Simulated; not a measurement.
A user runs the unnamed code on a (101) slab of Pt (cut from a parent of space group no. 225; 16 atoms in the cell) and asks whether the run is sound. The aim is a self-consistent single point with DFT, revPBE, plane waves, PAW files made with PBE.

Cell that was meant: a = 4.0200 Å, b = 5.6852 Å, c = 21.7588 Å, α = 90.00°, β = 90.00°, γ = 90.00°.

Part of the input:

Unnamed-code input:
```yaml
    - { symbol: Pt, position: [0.000000, 0.625000, 0.724249] }
    - { symbol: Pt, position: [0.500000, 0.375000, 0.660179] }
basis:
  ecutwfc: 60
kpoints:
  mp_grid: { grid: [5, 3, 1] }
hamiltonian:
```

Log, with long lists cut:

```
   [... lines left out ...]
k-points: 6 of 15
PAW frozen core: Pt, regenerated for the run's functional, and the local potential with it
Initial density: superposition of atomic densities (neutral atoms: chi_scale 0, normalization atom)
Initial wavefunctions: pseudopotential atomic-orbital guess
Eigensolver: davidson
Functional: x = revpbe(κ = 1.245, μ = 0.2195149727645171), c = pbe(β = 0.06672455060314922)
SCF iter   1: F=—  HF=-196227.595258 eV  |F-HF|=—  |Δ(HF+E_count)|=         —  Δρ=1.03e0  dr2=1.31e4  ethr=3.10e-3  ⟨swp⟩=1.0  Hψ=3171  notcnv=0
all-band conjugate gradients solve this SCF's bands
preconditioner: auto → LDOS
SCF iter   2: F=—  HF=-191848.795352 eV  |F-HF|=—  |Δ(HF+E_count)|=    4.38e3  S|Δr|=    0.00e0  Δρ=1.11e-1  dr2=1.17e2  ethr=3.10e-3  ⟨swp⟩=15.5  Hψ=7356  notcnv=0  defer=104
   [... lines left out ...]
SCF iter  11: F=—  HF=-191807.720683 eV  |F-HF|=—  |Δ(HF+E_count)|=   1.59e-6  S|Δr|=    0.00e0  Δρ=2.18e-5  dr2=3.46e-6  ethr=2.46e-9  ⟨swp⟩=2.7  Hψ=1212  notcnv=0  defer=115
SCF iter  12: F=—  HF=-191807.720683 eV  |F-HF|=—  |Δ(HF+E_count)|=   4.63e-7  S|Δr|=    0.00e0  Δρ=4.63e-6  dr2=1.70e-7  ethr=1.20e-9  ⟨swp⟩=3.0  Hψ=1400  notcnv=0  defer=115
SCF iter  13: F=-191807.720683 eV  HF=-191807.720683 eV  |F-HF|=3.46e-9  |Δ(HF+E_count)|=   1.53e-8  S|Δr|=    0.00e0  Δρ=9.01e-7  dr2=5.41e-9  ethr=3.47e-11  ⟨swp⟩=32.2  Hψ=9215  notcnv=0
SCF 1 converged in 13 iterations: F = -191807.720683 eV  dr2 = 5.41e-9
Stability not checked (fill_not_monotonic)
Free energy (F): -191807.720683 eV
Internal energy: -191807.723496 eV  (E = F + TS)
E sigma→0 (E₀):  -191807.721621 eV
Entropy (-TS):   0.002813 eV (0.176 meV/atom)
Fermi energy:    11.291216 eV
--- Forces (eV/Å), atoms counted from 1 ---
  atom   1  Pt     0.00000000    -0.00000000    17.70662124
  atom   2  Pt     0.00000000    -0.00000000    48.88152127
  atom   3  Pt     0.00000000    -0.00000000    17.70662124
   [... lines left out ...]
  atom  16  Pt     0.00000000     0.00000000   -17.70662124
--- Stress (GPa, compression-positive) ---
     -448.714105       0.000000       0.000000
        0.000000    -459.320050       0.000000
        0.000000       0.000000    -455.577055
  P = ⅓ Tr σ = -454.5371 GPa (-4545.371 kbar)
  The stress holds the Pulay correction. Without it, at fixed plane waves, as pw.x and ABINIT print it: P = -2975.4605 GPa
```

Can these results be used? Check the input.

The run is not sound. The fault is this: a cutoff meant in Ry typed as a bare number, read as eV. A bare number is read in the key's own unit, and eV, Ry (13.6 eV) and Ha (27.2 eV) lie far apart, so the setting ends up far from the one that was meant. To fix it, convert the value to the unit that the key expects. The run converged in 13 iterations without an error; against the sound input the free energy goes up by 546 eV/atom and the largest force goes from 0.929 to 48.88 eV/Å.

The sound input it was made from differs as follows (other fixes are possible; its 420 eV is a separately chosen cutoff, not 60 Ry converted, which would be higher):
```diff
-  ecutwfc: 60
+  ecutwfc: 420.0
```

With that input, the run converged in 14 iterations: free energy E − TS (on the zero of these files) -200548.1881 eV; Fermi level (on the code's own zero) 8.59 eV; pressure averaged over the cell with its vacuum -3.83 GPa; largest force (vector length) 0.929 eV/Å (DFT, revPBE, plane waves, PAW files made with PBE).

On the sound input: the starting cell comes from a database of computed structures (which also holds hypothetical and non-ambient phases and stackings), without a prior relaxation at this level. The slab is cut from that crystal, and its faces are unrelaxed. Its lattice was rescaled in the plane by a random factor within 2.5 % of one. Spin-orbit coupling is off. Spin polarisation is off. Without a gap this mesh is coarse (it stands for a supercell whose shortest in-plane vector is 17 Å).
